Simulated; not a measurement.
Li on the Nb site (Li_Nb) in ferroelectric LiNbO3: one set of geometries, relaxed with PBE, evaluated (PAW, plane waves to 420 eV, 500 eV under r2SCAN) with PBE, r2SCAN.

Details: 120-site cell; 2×2×2 Γ-centred k-points; start: the Nb site; charge −2 (two holes) started only without a spin moment and charge −1 (three holes) only at 1 μB, so their high-spin states weren't tried and may lie lower; charge −4, the closed-shell state of Li⁺ on an Nb⁵⁺ site, isn't included, so the table doesn't show where −3 is stable; charged states image-corrected; finite-size errors of tenths of an eV; flagged in the runs: a doubtful potential alignment, a host whose relaxation on this sampling wasn't shown to rest, a strain field that reaches the edge of the cell.

```tsv
quantity	PBE	r2SCAN
host gap (eV)	3.53	3.94
ε(+1/0) above the VBM (eV)	0.18	0.50
ε(0/−1) above the VBM (eV)	0.33	0.55
ε(−1/−2) above the VBM (eV)	0.53	0.75
ε(−2/−3) above the VBM (eV)	1.39	1.53
largest moment on one atom at charge +1 (μB)	0.57	0.67
neutral formation energy against bcc Li, bcc Nb (eV)	10.49	11.41
largest moment on one atom at charge 0 (μB)	0.40	0.45
largest moment on one atom at charge −1 (μB)	0.28	0.32
largest moment on one atom at charge −3 (μB)	0.57	0.66
```

PBE narrows the gap by 0.41 eV against r2SCAN, the highest level run, and puts the levels shown 0.23 eV lower above the valence-band maximum on average (from the rounded values).

The program is a first-principles code.
